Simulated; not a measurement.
Thickness series in AlOs

Base system: AlOs in the CsCl type structure (space group Pm-3m, No. 221; a cell from a computed database, its experimental status unchecked).

```
AlOs
1.0
    2.99276     0.00000     0.00000
    0.00000     2.99276     0.00000
    0.00000     0.00000     2.99276
Al Os
1 1
Direct
  0.00000   0.00000   0.00000
  0.50000   0.50000   0.50000
```

Cartesian axes are those of the cell as printed.

Free-standing slabs (2 atom(s) a layer) normal to [110] with 15 Å of vacuum; in-plane cell held at bulk.

Method: PBEsol, scalar-relativistic without spin-orbit coupling.

Notes on the quantities. layer's space group: with vacuum; excess energy per area of both faces: slab less bulk energy over the cell's area: twice a surface energy; uncertain by up to 0.2 J/m².

```json
[
 {"case": "base", "layer's space group": "–", "excess energy per area of both faces": "–", "thickness between the outermost nuclei": "–", "shortest interatomic distance": "4.898 bohr"},
 {"case": "1 layer", "layer's space group": "Pmmm (No. 47)", "excess energy per area of both faces": "–", "thickness between the outermost nuclei": "–", "shortest interatomic distance": "4.898 bohr"},
 {"case": "2 layers", "layer's space group": "Pmma (No. 51)", "excess energy per area of both faces": "5.31 J/m²", "thickness between the outermost nuclei": "2.84 Å", "shortest interatomic distance": "4.881 bohr"},
 {"case": "3 layers", "layer's space group": "Pmmm (No. 47)", "excess energy per area of both faces": "5.4 J/m²", "thickness between the outermost nuclei": "4.34 Å", "shortest interatomic distance": "4.774 bohr"},
 {"case": "4 layers", "layer's space group": "Pmma (No. 51)", "excess energy per area of both faces": "5.3 J/m²", "thickness between the outermost nuclei": "6.51 Å", "shortest interatomic distance": "4.830 bohr"},
 {"case": "5 layers", "layer's space group": "Pmmm (No. 47)", "excess energy per area of both faces": "5.4 J/m²", "thickness between the outermost nuclei": "8.61 Å", "shortest interatomic distance": "4.831 bohr"},
 {"case": "6 layers", "layer's space group": "Pmma (No. 51)", "excess energy per area of both faces": "5.4 J/m²", "thickness between the outermost nuclei": "10.74 Å", "shortest interatomic distance": "4.843 bohr"},
 {"case": "7 layers", "layer's space group": "Pmmm (No. 47)", "excess energy per area of both faces": "5.4 J/m²", "thickness between the outermost nuclei": "12.83 Å", "shortest interatomic distance": "4.829 bohr"}
]
```

Slab and bulk use different k-meshes, which limits the precision of the excess energy. Whether these cells are dynamically stable was not tested. The final runs are not spin-polarised.
